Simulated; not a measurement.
Consider PbF2 in the fluorite structure (space group Fm-3m, No. 225; a = 6.001 Å). Axes: x, y, z lie along the cube axes.

Method: PBE (PAW; 420 eV plane waves; scalar-relativistic without spin-orbit coupling).

Base values:

Band gap: 4.42 eV
Pressure: 0.00 GPa

Now apply this change: tensile biaxial strain of 3.00 % in the plane normal to [001], as in epitaxy on a mismatched substrate; the out-of-plane cell vector and the atoms relax.

What does the calculation give for the band gap, pressure, energy relative to the base and out-of-plane strain after the change?

The band gap decreases by 0.197 eV to 4.23 eV; the pressure (mean of the normal stresses, compression positive) goes from zero to -2.04 GPa; the energy increases by 10 meV/atom; the out-of-plane strain comes out as -2.67 %.

Spin-orbit coupling, missing from the scalar runs, can matter with Pb. Stability against distortions was not tested.
